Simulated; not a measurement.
L1₂ (Cu3Au-type) Cu3Au

All values below come from r²SCAN (PAW).

Settings: plane-wave cutoff 600 eV, 18×18×18 k mesh, Fermi–Dirac smearing 0.097 eV (set by the program), no spin polarisation, scalar-relativistic PAW data made under PBE.

Cell (relaxed at this level):

```
AuCu3
1.0
    3.73433     0.00000     0.00000
    0.00000     3.73433     0.00000
    0.00000     0.00000     3.73433
Cu Au
3 1
Direct
  0.00000   0.50000   0.50000
  0.50000   0.00000   0.50000
  0.50000   0.50000   0.00000
  0.00000   0.00000   0.00000
```

For L1₂ (Cu3Au-type) Cu3Au, the elastic constant C11 is 203 GPa and the elastic constant C12 is 140 GPa. The elastic constant C44 comes out as 72.7 GPa and the voigt–Reuss–Hill bulk modulus comes out as 161 GPa. The polycrystal shear modulus (Hill average) comes out as 52.2 GPa and the Young modulus comes out as 141 GPa. The Poisson ratio comes out as 0.354.

Elastic constants are with the ions relaxed.

Spin–orbit coupling is not included; it can shift volumes and moduli of such heavy elements.

Computed values are for the static lattice.
